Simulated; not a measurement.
Consider this model of amorphous Si₂₀Al₄O₄₆. The frame is taken from the quench, at a set temperature of 300 K (mean kinetic temperature of the stretch 322 K), run with the CHGNet potential and a short-range wall. O atoms were pushed apart under 1.9 Å during the dynamics, to hinder bonds among them. The volume is set by the preparation, not predicted. It is a model cell: composition and starting density were chosen by hand, and all elements were melted together. The stretch lasted under a few ps.

```xyz
70
Lattice="9.9296 0.0000 0.0000 0.0000 9.9296 0.0000 0.0000 0.0000 9.9296" Properties=species:S:1:pos:R:3 pbc="T T T"
Si     4.8192     0.3685     7.2919
Si     1.2883     2.2626     6.4837
Si     4.1877     9.2075     4.5389
Si     0.9525     4.4446     3.3619
Si     0.6471     7.5727     0.7582
Si     8.0843     6.3087     6.9863
Si     3.2045     4.2395     5.1188
Si     1.3712     8.6953     3.2546
Si     9.2412     2.0662     4.7492
Si     2.7240     1.6812     8.8839
Si     5.7143     5.4779     0.2812
Si     7.1713     8.9026     8.1920
Si     8.5516     9.4365     3.6886
Si     3.8251     4.6332     7.8773
Si     7.8956     0.5533     0.9875
Si     3.7451     3.8856     2.2599
Si     6.6723     7.5656     4.4765
Si     7.4898     1.6201     7.1466
Si     8.9016     3.7622     7.9752
Si     0.8338     0.6152     1.0209
Al     5.1736     1.4077     2.1727
Al     8.8950     5.1949     0.8657
Al     7.3101     7.5600     1.3934
Al     0.8795     5.8934     8.2294
O      1.4776     6.7142     9.6633
O      3.9255     0.1119     5.9653
O      4.1008     2.4903     1.5269
O      9.8119     5.1355     2.3306
O      0.6198     9.1276     0.2333
O      4.1945     3.8325     3.8317
O      9.8643     8.5529     4.0008
O      7.7161     7.3898     8.1570
O      9.8929     3.3129     4.0940
O      8.9944     7.1020     0.7679
O      6.9467     7.0015     3.0279
O      7.4023     6.5720     5.5336
O      1.4781     7.4657     2.1924
O      9.3273     1.3030     0.9971
O      1.5821     1.3248     7.7661
O      1.2595     0.2448     2.5560
O      8.5502     1.1369     3.6439
O      7.1816     4.7981     0.6465
O      2.0967     3.8332     2.3970
O      5.0836     7.9166     4.7970
O      2.6619     8.7560     4.1959
O      9.6667     4.6920     9.2129
O      8.0307     0.0639     7.3486
O      0.2593     3.4910     7.0032
O      1.9328     5.1964     4.5566
O      4.5399     5.0321     1.3889
O      7.9934     2.5030     8.4285
O      3.4170     3.1093     8.5967
O      5.8827     1.6693     7.1406
O      2.4122     5.3469     7.7456
O      5.9192     7.0793     0.4572
O      1.8790     1.6168     0.3005
O      8.0302     2.3171     5.7917
O      4.2658     4.6046     6.3059
O      0.4129     1.2403     5.5821
O      7.6863     4.7892     7.3700
O      6.6813     1.4475     1.4663
O      4.7442     0.2405     3.3656
O      5.6667     8.9525     7.5832
O      9.7172     6.3630     6.9971
O      8.1016     9.1799     2.1424
O      7.4015     8.9617     4.7173
O      5.0776     5.1470     8.7236
O      2.4893     2.8943     5.6060
O      3.8608     0.5807     8.5781
O      7.3074     9.3936     9.7825
```

All values below come from PBE, scalar-relativistic without spin-orbit coupling (plane waves to 420 eV, PAW). Sampling: the zone centre alone; Fermi-Dirac width 0.02 eV; no spin polarisation.

Task: What static pressure (without the ions' kinetic part) does the frame have on this sampling and cutoff?

Result: 34.0 kbar

Task: List the forces that the calculation returns.

Result: 
| atom | Fx | Fy | Fz |
|---|---|---|---|
| Si1 | -0.10 | 0.66 | -0.31 |
| Si2 | -0.22 | 0.02 | 0.81 |
| Si3 | -1.54 | 1.24 | 0.52 |
| Si4 | -0.60 | 0.36 | -0.08 |
| Si5 | 1.33 | 0.32 | -0.16 |
| Si6 | 1.33 | 0.12 | -1.05 |
| Si7 | 0.85 | 0.69 | -0.86 |
| Si8 | 1.01 | 0.05 | 0.56 |
| Si9 | -0.90 | -0.62 | 0.35 |
| Si10 | 0.42 | 1.17 | -1.46 |
| Si11 | -0.66 | -0.14 | 0.80 |
| Si12 | 0.05 | -0.37 | 0.23 |
| Si13 | -0.21 | 0.34 | 1.42 |
| Si14 | -1.35 | -1.74 | 0.77 |
| Si15 | -0.49 | -1.23 | 0.41 |
| Si16 | -0.32 | 0.39 | -0.77 |
| Si17 | -1.08 | -1.64 | 0.88 |
| Si18 | -0.18 | -0.80 | -0.40 |
| Si19 | -0.61 | 2.78 | 0.15 |
| Si20 | 1.62 | -0.84 | -0.24 |
| Al21 | -0.61 | -1.19 | 1.39 |
| Al22 | -0.27 | 0.01 | -0.27 |
| Al23 | -0.02 | 0.35 | 0.45 |
| Al24 | 0.85 | -0.09 | 0.76 |
| O25 | -0.71 | -0.15 | -0.48 |
| O26 | 0.72 | 0.02 | -0.56 |
| O27 | 0.01 | -0.01 | 0.00 |
| O28 | 0.33 | -0.33 | 0.56 |
| O29 | 0.07 | 0.35 | 0.17 |
| O30 | 0.11 | 0.57 | 0.62 |
| O31 | -0.14 | 0.08 | 0.53 |
| O32 | -0.62 | 0.50 | -0.20 |
| O33 | 1.24 | 2.21 | -0.99 |
| O34 | -1.33 | -1.28 | 0.48 |
| O35 | 0.16 | -0.13 | -1.26 |
| O36 | -0.43 | -0.10 | 0.67 |
| O37 | -0.53 | 0.71 | -0.29 |
| O38 | -1.93 | 1.02 | -0.68 |
| O39 | 0.23 | 0.54 | -0.41 |
| O40 | 0.18 | 0.65 | -0.87 |
| O41 | 0.22 | -1.09 | -0.43 |
| O42 | 0.23 | 0.31 | -0.02 |
| O43 | 0.48 | 0.00 | -0.96 |
| O44 | 1.00 | -1.25 | -0.09 |
| O45 | -0.18 | -0.55 | 0.00 |
| O46 | -0.63 | -1.09 | -0.37 |
| O47 | 0.21 | 0.89 | -0.12 |
| O48 | 0.10 | -0.46 | 0.09 |
| O49 | -0.38 | -0.58 | -0.52 |
| O50 | -0.34 | -0.32 | 0.37 |
| O51 | 0.81 | -0.49 | 0.47 |
| O52 | 0.30 | 1.23 | -0.58 |
| O53 | -1.38 | -1.18 | 0.06 |
| O54 | 0.17 | 0.09 | -0.18 |
| O55 | 0.47 | 0.36 | -0.05 |
| O56 | -0.31 | -0.61 | 1.38 |
| O57 | -0.72 | 0.41 | 0.44 |
| O58 | 0.31 | 0.10 | -0.81 |
| O59 | 0.41 | -0.45 | -0.39 |
| O60 | 1.14 | -1.40 | 0.71 |
| O61 | 0.78 | 0.15 | -0.46 |
| O62 | 0.54 | 0.47 | -0.62 |
| O63 | 0.45 | -0.43 | 0.60 |
| O64 | -0.32 | 0.33 | -0.38 |
| O65 | -0.85 | 0.18 | -2.10 |
| O66 | 0.85 | 2.05 | -0.18 |
| O67 | 0.80 | 0.47 | 0.80 |
| O68 | -0.86 | -1.58 | 0.86 |
| O69 | 0.56 | -0.55 | 0.78 |
| O70 | 0.51 | 0.50 | 0.46 |
(forces in eV/Å)
